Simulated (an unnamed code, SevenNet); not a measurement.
## How the lattice parameter c of Ba₂N (R-3m, No. 166, 3 atoms in the primitive cell; c is that of the hexagonal cell, with 9 atoms; start mp-1892) moves with the method

No measured value is used here.

```tsv
level (code)	value (Å)
SevenNet-0	23.032
LDA (unnamed code)	22.179
PBE (unnamed code)	22.767
PBEsol (unnamed code)	22.461
r²SCAN (unnamed code)	22.968
```

SevenNet-0, LDA, PBE, PBEsol, r²SCAN: the relaxation could not lower the start's symmetry, so the cell can be a saddle point above a distorted one. Cutoffs differ between the levels. The unnamed code's density-functional and Hartree–Fock values are scalar-relativistic unless marked +SOC, with PAW data made under PBE.

Machine-learned potentials (SevenNet-0) are trained on DFT data: a solid inside that data is no test of them.

A start named mp-… is a Materials Project structure, which need not be a measured phase.

The unnamed code is an electronic-structure program.
